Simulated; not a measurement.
**(Ru,Mo): MoRu**

A 16-atom cell of (Ru,Mo) started in the hexagonal close-packed structure, site fractions Ru 0.500, Mo 0.500, short-range order -0.33 in the first shell of the mixed sites (0 is random, a negative value favours unlike neighbours), space group Pnma at the end, an ordered arrangement that its symmetry holds.

The mixing enthalpy is taken against end members started in the hexagonal close-packed type and relaxed in the same kind of cell and mesh. Ru kept that structure, but Mo distorted to a lower-energy orthorhombic one (Cmcm), which is neither hexagonal close-packed nor its stable body-centred cubic form. The mixing enthalpy and Vegard's line both rest on this distorted Mo.

These are r2SCAN (plane waves to 500 eV, PAW) values and carry that method's errors. Scalar-relativistic, without spin–orbit coupling; the runs are not spin-polarised. Its k-point mesh 6×6×6, Fermi–Dirac width 0.05 eV.

| Property | Result |
|---|---|
| volume per atom | 14.64 Å³ |
| Mo–Ru bonds | 2.733 Å on average, from 2.620 to 2.901 (64) |
| Mo–Mo distances, some second neighbours included | from 2.747 to 3.736 Å (32) |
| Ru–Ru bonds | 2.764 Å on average, from 2.739 to 2.788 (16) |
| mixing enthalpy per site of the mixed sublattice | -133 meV |
| departure of the mean lattice parameter from Vegard's line | under 0.15 %, inside the noise of the relaxations |

```xyz
16
Lattice="0.0000 -4.9027 -4.3670 0.0000 4.9027 -4.3670 5.4693 0.0000 4.3670" Properties=species:S:1:pos:R:3 pbc="T T T"
Mo     1.4447    -0.6539    -3.2752
Mo     5.3920     1.7975     1.0917
Mo     5.3920    -3.1052     1.0917
Ru     4.0821    -0.7907     1.0917
Ru     2.7546     1.6606    -3.2752
Ru     2.7546    -3.2421    -3.2752
Mo     1.4447     4.2488    -3.2752
Ru     4.0821    -0.7907    -3.2752
Mo     2.6573    -1.7975    -1.0917
Ru     1.3474     0.7907    -1.0917
Ru     1.3474     0.7907    -5.4587
Ru     0.0199     3.2421    -5.4587
Mo     4.1794     0.6539    -1.0917
Mo     4.1794    -4.2488    -1.0917
Mo     2.6573     3.1052    -1.0917
Ru     0.0199    -1.6606    -5.4587
```
